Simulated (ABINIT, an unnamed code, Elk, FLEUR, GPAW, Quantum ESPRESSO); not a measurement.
Be2C (Fm-3m, 3 atoms in the cell) computed with different codes at matched settings

Self-consistent single point.

```xyz
3
Lattice="0.0000 2.1568 2.1568 2.1568 0.0000 2.1568 2.1568 2.1568 0.0000" Properties=species:S:1:pos:R:3 pbc="T T T"
Be     3.2353     3.2353     3.2353
Be     1.0784     1.0784     1.0784
C      0.0000     0.0000     0.0000
```

All programs got the same cell, k-point mesh and kind of occupations (in the unnamed code's words: kpoints.mp_grid.grid = 7 7 7; scf.occupations.method = fermi_dirac; scf.occupations.width = 0.0007 Ry); potentials, basis and cutoffs are each program's usual ones.

```csv
code,model,gap on the mesh (eV),cutoff
Elk,"PBE, all-electron FP-LAPW, Elk's shipped species files, APW+lo basis with extra local orbitals",1.413,rgkmax 8
ABINIT,"PBE, norm-conserving pseudopotentials (PseudoDojo nc-sr-05 PBE standard)",1.419,44 Ha
FLEUR,"PBE, all-electron FLAPW (FLEUR), scalar-relativistic valence",1.429,Kmax 3.6 1/bohr
GPAW,"PBE, GPAW PAW datasets PBE (gpaw-data 1.0.1)",1.403,900 eV
unnamed code,"PBE, default PAW files",1.413,30.9 Ry
Quantum ESPRESSO,"PBE, GBRV 1.5 ultrasoft (PBE) pseudopotentials",1.416,40 Ry
```

Gaps are read on the mesh. Another mesh or the band path gives a smaller gap, so these values are not converged in the mesh.

The spread over the programs that give each value: gap on the mesh within 0.026 eV.

The starting cell comes from a database of computed structures (which also holds hypothetical and non-ambient phases and stackings), without a prior relaxation at this level. Its lattice was rescaled by a random factor within 2.5 % of one. On the unnamed code's run: Another mesh or the band path of this cell gives a smaller gap, so this value is not converged in the mesh.

Q: Why do the programs differ, and what cannot be compared?

A: Differences of this kind can come from the potentials, where these differ, and from what each basis and cutoff leave unconverged. The valence holds different numbers of electrons (ABINIT 12, FLEUR 8, GPAW 8, the unnamed code 8, Quantum ESPRESSO 12). The zero of total energies and Fermi levels follows the potentials and each program's conventions, so they are not compared here. Elk and FLEUR treat all electrons, but the usual bases taken here (sphere radii, linearisation, local orbitals, empty states) were not tested for convergence, so the values are no reference for the others. The unnamed code's smearing width was typed in Ry to four decimals, so it matches the others to a few per cent.

Left out of this page: CP2K and SIESTA (unsound by tests on forces, stress, charge or solver warnings).

Keys are those of the unnamed code.
